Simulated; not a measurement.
```yaml
crystal:
  lattice:
    - [12.50000, 0.00000, 0.00000]
    - [0.00000, 11.00000, 0.00000]
    - [0.00000, 0.00000, 3.14563]
  atoms:
    - { symbol: P, position: [0.44280, 0.50000, 0.00000] }
    - { symbol: P, position: [0.55720, 0.50000, 0.50000] }
```

Method: PBE (plane waves to 420 eV, PAW). Mesh 1×1×102. No spin polarisation. Isolated but for its images some 11 Å away. A hypothetical model. Symmetry and one short period hold its shape; lower forms weren't sought. Pairing along the axis, which can open a gap, is among the distortions not tried. Buckling under compression is shut out by symmetry and the short period.

**Question.** Give the properties of this body.

**Answer.** PBE gap: none (under 0.01 eV)
crossings of the Fermi level between Γ and the zone edge (49 points): 1, each for both spins (ideal conductance 1 × 2e²/h)
axial stiffness dF/dε: 35 nN
